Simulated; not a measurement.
A frame of ab initio MD of amorphous Si31O62 on 4H silicon carbide (0001) on the last leg of its preparation, 1050 fs into this leg, kinetic temperature 1387 K, at a set volume with the crystal's inner layers held and its outer layers free to move. The leg lasts 1.1 ps and starts with fresh velocities, so the frame isn't in equilibrium. It is a model cell: composition and starting density were chosen by hand.

```xyz
189
Lattice="9.2823 0.0000 0.0000 0.0000 10.7182 0.0000 0.0000 0.0000 24.8981" Properties=species:S:1:pos:R:3 pbc="T T T"
C     -0.0324     1.7843     0.7598
C      1.4962     4.3817     0.2370
C     -0.1852     7.0898     0.2767
C      1.4844     9.9597     0.2931
C      3.0520     1.8605     0.3793
C      4.5999     4.4384     0.4331
C      2.9304     7.0927     0.5226
C      4.7048     9.6214     0.2095
C      6.3048     1.9058     0.3033
C      7.7882     4.5341     0.2732
C      6.2630     7.1677     0.2693
C      7.7958     9.6042     0.4273
C      0.0000     0.0000     2.8260
C      1.5470     2.6800     2.8260
C      0.0000     5.3590     2.8260
C      1.5470     8.0390     2.8260
C      3.0940     0.0000     2.8260
C      4.6410     2.6800     2.8260
C      3.0940     5.3590     2.8260
C      4.6410     8.0390     2.8260
C      6.1880     0.0000     2.8260
C      7.7350     2.6800     2.8260
C      6.1880     5.3590     2.8260
C      7.7350     8.0390     2.8260
C      1.5470     0.8930     5.3650
C      0.0000     3.5730     5.3650
C      1.5470     6.2520     5.3650
C      0.0000     8.9320     5.3650
C      4.6410     0.8930     5.3650
C      3.0940     3.5730     5.3650
C      4.6410     6.2520     5.3650
C      3.0940     8.9320     5.3650
C      7.7350     0.8930     5.3650
C      6.1880     3.5730     5.3650
C      7.7350     6.2520     5.3650
C      6.1880     8.9320     5.3650
C     -0.1112     0.0251     7.7725
C      1.4388     2.7190     7.8702
C      0.0197     5.2693     7.7743
C      1.4368     8.0667     7.9341
C      3.0312    -0.0508     7.8479
C      4.5255     2.6688     7.8355
C      3.0757     5.3723     7.7574
C      4.5692     8.0970     8.1264
C      6.0833    -0.0468     8.1922
C      7.7679     2.4558     7.8652
C      6.0851     5.4446     7.8589
C      7.5776     8.1097     8.0154
Si    -0.0958     0.0929     1.0332
Si     1.4603     2.5735     0.8342
Si    -0.0573     5.4605     0.9059
Si     1.4160     8.0795     0.8417
Si     3.2097    -0.0317     0.8811
Si     4.5679     2.7051     0.9066
Si     3.0452     5.3027     0.6234
Si     4.5669     7.7958     0.8574
Si     6.1634     0.1617     0.9706
Si     7.6684     2.8613     0.9823
Si     6.1524     5.4913     0.7523
Si     7.8067     7.9237     1.0024
Si     1.5470     0.8930     3.4600
Si     0.0000     3.5730     3.4600
Si     1.5470     6.2520     3.4600
Si     0.0000     8.9320     3.4600
Si     4.6410     0.8930     3.4600
Si     3.0940     3.5730     3.4600
Si     4.6410     6.2520     3.4600
Si     3.0940     8.9320     3.4600
Si     7.7350     0.8930     3.4600
Si     6.1880     3.5730     3.4600
Si     7.7350     6.2520     3.4600
Si     6.1880     8.9320     3.4600
Si     0.0000     0.0000     5.9920
Si     1.5470     2.6800     5.9920
Si     0.0000     5.3590     5.9920
Si     1.5470     8.0390     5.9920
Si     3.0940     0.0000     5.9920
Si     4.6410     2.6800     5.9920
Si     3.0940     5.3590     5.9920
Si     4.6410     8.0390     5.9920
Si     6.1880     0.0000     5.9920
Si     7.7350     2.6800     5.9920
Si     6.1880     5.3590     5.9920
Si     7.7350     8.0390     5.9920
Si    -0.0548     1.8290     8.6599
Si     1.6439     4.4741     8.4890
Si    -0.1220     7.0329     8.5268
Si     1.5263     9.8034     8.5194
Si     2.9151     1.7252     8.3370
Si     4.6489     4.4817     8.4941
Si     2.9003     7.0959     8.4589
Si     4.4846     9.8007     8.5836
Si     6.0988     1.7837     8.2889
Si     7.7133     4.2435     8.5134
Si     6.0293     7.0581     8.7098
Si     7.7032     9.9763     8.5458
Si     2.0347     3.8023    16.1368
Si     7.3922     0.7121    12.7941
Si     5.5398     6.5055    16.0301
Si     5.9795     3.5816    15.9213
Si     8.7263     8.1612    19.0500
Si     2.3241     1.7274    11.3783
Si     1.3034     3.9051    23.2337
Si     5.9083     0.5953    15.5909
Si     4.6032    10.3348    11.8588
Si     2.9270     5.2932    18.8176
Si     1.4132     9.4313    15.4532
Si     5.2948     1.4448    21.0244
Si     7.0724     2.8077    18.9303
Si     1.6483     5.9323    10.6450
Si     7.6084     3.5606    13.2812
Si     5.1398     7.3252    18.4779
Si     0.7336     0.5821    22.8695
Si     4.0612     8.9904    14.4401
Si     0.3428     0.4304    10.8524
Si     1.8511     9.9343    18.2439
Si     2.1252     3.8882    20.6077
Si     1.3461     4.2562    12.9793
Si     6.2398     8.2838    23.7841
Si     7.0602     6.9927    21.0719
Si     2.2484     1.0526    20.5791
Si     6.2962     4.9352    10.8179
Si     1.1293     1.5020    16.4654
Si     6.2146    10.0632    18.5434
Si     7.7439     4.6634    23.1541
Si     8.3117     7.6033    16.2966
Si     7.0861     1.7382    23.2834
O      2.7641    10.8863    19.2984
O      8.4979     7.4408    20.4717
O      3.0786     6.5777    10.1480
O      8.0677    10.5072    10.1493
O      4.8586     4.8860    15.7849
O      0.9618     8.8789    19.0983
O      6.9986     0.8007    14.3460
O      8.3617     0.7434    22.9140
O      3.6828     1.3830    21.1357
O      0.6496     0.3538    17.6679
O      1.1383     2.2473    23.2581
O      2.9946     1.8245     9.9941
O      4.6958     7.6894    15.2464
O      1.5635     5.1987    19.9178
O      0.3278     2.8574    16.3267
O      1.4110     0.1126    21.5542
O      9.2534     8.7283    15.5180
O      3.5368     0.8822    12.0348
O      1.1732     9.8023    10.1696
O      5.8395     6.5246    10.3529
O      4.4409     9.0950    12.6330
O      6.9494     3.4190    14.6532
O      4.9835     8.8927    18.5057
O      1.1813    10.1369    23.8445
O      6.6341     4.7700    12.3649
O      8.9857     0.0464    12.5388
O      1.6863     5.6500    12.1712
O      2.6334     4.0714    22.1246
O      7.7817     4.6463    10.0760
O      9.0760     7.1094    17.6287
O      0.1130     4.8082    22.7309
O      6.5925    10.9777    17.1463
O      4.2341     9.9317    10.1308
O      3.6481     6.6976    18.8092
O      7.6136     9.1246    23.9621
O      2.6299     2.4025    16.4505
O      5.1088     3.9489    10.1392
O      1.8871     4.4874    14.5501
O      2.3676     9.3697    16.9071
O      5.8178     1.2291    22.5579
O      4.9562    10.0998    15.2614
O      7.1817     5.7801    22.1328
O      6.0361     2.7127    20.1692
O      1.5085     2.4015    20.2547
O      3.7302     3.9875    19.6907
O      2.2829     5.0890    17.3054
O      9.5392     6.7857    10.2407
O      1.0768     0.3308    15.4354
O      6.0474     0.2036    11.9050
O      4.7667     9.1435    23.6970
O      2.4908     8.7474    14.4112
O      7.5669     9.1550    18.6450
O      2.2614     3.0011    12.4379
O      7.3810     3.1601    22.3867
O      7.6733     2.2069    12.2195
O      5.6387    11.0332    19.8499
O      9.1916     3.8181    13.3745
O      6.1990     6.6241    19.5630
O      7.2060     6.4782    15.5365
O      6.3028     7.9772    22.0808
O      6.6904     3.8305    17.3029
O      5.1383     2.0740    15.5929
```

The numbers are results of PBE, scalar-relativistic without spin-orbit coupling (plane waves to 420 eV, PAW), not measurements. Sampling: the zone centre alone; Fermi-Dirac width 0.1 eV; no spin polarisation. One k-point is coarse where levels lie close to the Fermi energy, as here: forces can move by some tenths of an eV/Å on a denser mesh.

Task: List the forces that the calculation returns.

Result: 
| atom | Fx | Fy | Fz |
|---|---|---|---|
| C1 | -3.69 | 1.56 | -1.54 |
| C2 | -0.64 | -0.25 | -1.25 |
| C3 | 4.10 | 0.79 | 0.02 |
| C4 | 0.17 | -0.70 | 1.60 |
| C5 | 1.18 | -2.25 | 0.68 |
| C6 | 1.42 | 1.74 | -0.42 |
| C7 | 0.86 | 0.12 | -0.78 |
| C8 | -0.37 | 0.56 | 0.95 |
| C9 | -0.69 | -1.15 | -1.60 |
| C10 | -2.58 | 0.70 | -2.15 |
| C11 | -2.23 | 0.85 | -0.29 |
| C12 | -1.10 | 3.15 | -0.26 |
| C13 | -0.49 | -0.41 | 2.09 |
| C14 | 0.01 | -0.16 | 0.45 |
| C15 | -0.12 | -0.07 | 0.10 |
| C16 | -0.43 | 0.72 | -0.12 |
| C17 | 0.54 | -0.41 | -0.29 |
| C18 | 0.35 | -0.40 | 0.43 |
| C19 | -0.07 | 0.02 | 0.06 |
| C20 | 0.15 | -0.29 | -0.06 |
| C21 | -0.27 | 0.35 | 0.33 |
| C22 | -0.38 | 0.77 | 1.19 |
| C23 | 0.18 | 0.50 | -0.72 |
| C24 | -0.15 | -0.27 | 1.68 |
| C25 | 0.21 | -0.14 | -0.16 |
| C26 | -0.19 | -0.25 | -0.07 |
| C27 | 0.06 | 0.06 | 0.11 |
| C28 | -0.15 | -0.15 | 0.18 |
| C29 | 0.12 | -0.18 | 0.46 |
| C30 | 0.14 | -0.20 | 0.11 |
| C31 | 0.00 | 0.01 | 0.10 |
| C32 | 0.15 | -0.07 | 0.29 |
| C33 | -0.38 | -0.01 | -0.17 |
| C34 | 0.02 | -0.16 | 0.74 |
| C35 | -0.09 | -0.04 | 0.36 |
| C36 | -0.03 | 0.19 | 0.59 |
| C37 | 2.24 | 0.17 | 1.30 |
| C38 | 0.71 | -0.58 | 0.02 |
| C39 | -1.15 | 0.01 | 2.38 |
| C40 | -0.15 | -1.37 | -0.59 |
| C41 | -0.39 | 0.54 | -0.18 |
| C42 | 0.68 | 0.10 | 0.63 |
| C43 | 0.91 | -0.46 | 2.40 |
| C44 | -1.04 | -2.90 | -2.13 |
| C45 | -0.71 | 1.48 | -2.16 |
| C46 | -3.25 | 2.83 | 1.03 |
| C47 | 1.46 | -2.66 | -0.06 |
| C48 | 0.98 | -1.40 | 1.13 |
| Si49 | 0.77 | -3.25 | -0.84 |
| Si50 | 3.07 | 2.72 | 1.12 |
| Si51 | 2.11 | -1.58 | -0.25 |
| Si52 | -0.74 | -0.95 | -0.08 |
| Si53 | -1.66 | 1.05 | -0.96 |
| Si54 | 0.88 | -0.02 | -0.70 |
| Si55 | -0.82 | -0.54 | 1.31 |
| Si56 | -0.15 | 2.56 | 2.55 |
| Si57 | 0.97 | -2.42 | -1.12 |
| Si58 | 2.02 | -1.83 | 0.39 |
| Si59 | -0.11 | -4.09 | 1.78 |
| Si60 | -1.34 | 0.38 | 1.89 |
| Si61 | 0.05 | 0.45 | -0.37 |
| Si62 | 0.10 | -0.01 | -0.25 |
| Si63 | 0.13 | -0.01 | -0.71 |
| Si64 | 0.11 | -0.44 | -0.06 |
| Si65 | -0.17 | 0.27 | -0.06 |
| Si66 | -0.11 | 0.02 | -0.77 |
| Si67 | -0.10 | -0.08 | -0.47 |
| Si68 | -0.02 | -0.46 | -0.57 |
| Si69 | 0.01 | 0.29 | 0.00 |
| Si70 | -0.13 | 0.22 | -0.38 |
| Si71 | -0.08 | -0.08 | 0.00 |
| Si72 | -0.13 | -0.45 | -0.84 |
| Si73 | 0.02 | 0.18 | -0.91 |
| Si74 | -0.73 | 0.29 | -0.64 |
| Si75 | -0.01 | -0.14 | -1.42 |
| Si76 | -0.36 | 0.05 | 0.04 |
| Si77 | -0.45 | -0.38 | -0.82 |
| Si78 | -0.28 | 0.25 | -1.48 |
| Si79 | 0.13 | -0.06 | -2.34 |
| Si80 | -0.13 | -0.10 | 1.05 |
| Si81 | -0.16 | 0.03 | 0.12 |
| Si82 | 0.40 | -0.30 | -1.47 |
| Si83 | -0.22 | 0.59 | -0.28 |
| Si84 | -0.28 | -0.04 | 0.88 |
| Si85 | 2.24 | -2.72 | -0.35 |
| Si86 | -2.05 | 0.66 | 0.99 |
| Si87 | 0.68 | 0.66 | 1.04 |
| Si88 | -2.71 | 0.55 | 0.41 |
| Si89 | 1.24 | 0.84 | 1.66 |
| Si90 | -0.29 | -1.05 | 0.17 |
| Si91 | 2.93 | 0.24 | 1.61 |
| Si92 | 0.76 | 1.02 | 0.26 |
| Si93 | -0.52 | -1.02 | -0.34 |
| Si94 | 0.67 | 3.27 | -2.48 |
| Si95 | 0.46 | 1.13 | 0.22 |
| Si96 | 1.60 | -0.89 | 2.32 |
| Si97 | -3.71 | 4.23 | -1.44 |
| Si98 | 1.54 | -1.49 | -2.38 |
| Si99 | -0.68 | -0.55 | 1.07 |
| Si100 | -2.90 | -1.02 | -0.67 |
| Si101 | 4.30 | -0.89 | -1.11 |
| Si102 | -1.17 | -0.92 | 3.07 |
| Si103 | 2.81 | -0.57 | 1.97 |
| Si104 | 1.12 | 2.69 | 0.63 |
| Si105 | -2.24 | 5.86 | -7.78 |
| Si106 | -1.02 | -2.91 | 1.28 |
| Si107 | 1.35 | 2.08 | 1.70 |
| Si108 | -0.01 | -0.10 | -1.89 |
| Si109 | 0.96 | 0.76 | -1.43 |
| Si110 | -0.88 | 0.05 | -4.52 |
| Si111 | -0.31 | 0.42 | -5.68 |
| Si112 | 0.50 | -3.76 | -0.89 |
| Si113 | -2.50 | 3.75 | 2.76 |
| Si114 | 3.59 | -1.47 | -1.99 |
| Si115 | -2.00 | -2.15 | 0.89 |
| Si116 | -3.27 | 4.16 | 3.44 |
| Si117 | 4.02 | -1.06 | -0.89 |
| Si118 | 3.57 | -0.31 | 2.08 |
| Si119 | -1.14 | -0.08 | -4.73 |
| Si120 | -1.90 | -1.17 | -0.55 |
| Si121 | 1.74 | -1.92 | -1.89 |
| Si122 | -0.28 | 1.67 | -1.18 |
| Si123 | 0.09 | -0.53 | 3.17 |
| Si124 | -1.82 | 1.84 | 0.71 |
| Si125 | 2.23 | -1.97 | -0.63 |
| Si126 | -1.42 | -0.64 | -0.96 |
| Si127 | 2.01 | 1.89 | 1.38 |
| O128 | -1.24 | -1.77 | -1.95 |
| O129 | 0.32 | 0.16 | -0.22 |
| O130 | -1.23 | 1.44 | -0.89 |
| O131 | -0.24 | 0.21 | -0.59 |
| O132 | 2.04 | 1.16 | -0.31 |
| O133 | -1.35 | -0.76 | 0.54 |
| O134 | -0.25 | -1.36 | 1.90 |
| O135 | -0.01 | 0.04 | -0.10 |
| O136 | 2.12 | 1.18 | 1.66 |
| O137 | 1.73 | 1.27 | 1.36 |
| O138 | -0.24 | -1.46 | -0.98 |
| O139 | 0.78 | 1.35 | -4.01 |
| O140 | 0.07 | -0.88 | -0.97 |
| O141 | -0.24 | 1.40 | -1.81 |
| O142 | 0.31 | 2.35 | -0.35 |
| O143 | -0.11 | -0.73 | -1.85 |
| O144 | -1.03 | -1.89 | -0.29 |
| O145 | 1.14 | -2.08 | 2.28 |
| O146 | 1.07 | 1.06 | -0.43 |
| O147 | 1.17 | -0.49 | -0.55 |
| O148 | -1.73 | -6.15 | 7.89 |
| O149 | -0.01 | 0.87 | 1.38 |
| O150 | 1.01 | 2.97 | -0.26 |
| O151 | 0.83 | -0.77 | -0.38 |
| O152 | 1.21 | -1.67 | 2.30 |
| O153 | -1.67 | 0.81 | -1.28 |
| O154 | -0.59 | -1.38 | 3.17 |
| O155 | -2.02 | 0.05 | 1.85 |
| O156 | -0.77 | -0.91 | 0.96 |
| O157 | -1.24 | 0.76 | 1.62 |
| O158 | -1.74 | 0.26 | -0.66 |
| O159 | -1.53 | -0.63 | -0.14 |
| O160 | 0.68 | 0.33 | 4.53 |
| O161 | 0.67 | 1.28 | 0.07 |
| O162 | 0.59 | 2.03 | -0.52 |
| O163 | 1.49 | -3.22 | 0.70 |
| O164 | 0.19 | 1.36 | -0.66 |
| O165 | 1.22 | -0.47 | 2.77 |
| O166 | 1.01 | -1.97 | -3.65 |
| O167 | -2.89 | -1.64 | -2.91 |
| O168 | -2.09 | -0.70 | -1.06 |
| O169 | -0.27 | -1.10 | -0.02 |
| O170 | -1.20 | -0.15 | 0.82 |
| O171 | -1.49 | 2.25 | -0.32 |
| O172 | -3.33 | 1.96 | -1.13 |
| O173 | -0.06 | -2.36 | -1.83 |
| O174 | 0.39 | 0.27 | -1.23 |
| O175 | 1.02 | -2.44 | -4.75 |
| O176 | 3.17 | 0.91 | 1.32 |
| O177 | 1.02 | 0.74 | 0.78 |
| O178 | -1.99 | 1.13 | 0.33 |
| O179 | -0.75 | 0.98 | 0.23 |
| O180 | -0.84 | 0.66 | -0.97 |
| O181 | 0.15 | 0.90 | 3.01 |
| O182 | -1.10 | 2.30 | 1.45 |
| O183 | 1.80 | -2.33 | -1.71 |
| O184 | -2.59 | 0.62 | -0.41 |
| O185 | 0.60 | 1.12 | 1.71 |
| O186 | 0.81 | 1.58 | 0.79 |
| O187 | -0.41 | 1.32 | 0.89 |
| O188 | 0.29 | -1.21 | 2.57 |
| O189 | 1.31 | 0.41 | 1.52 |
(forces in eV/Å)
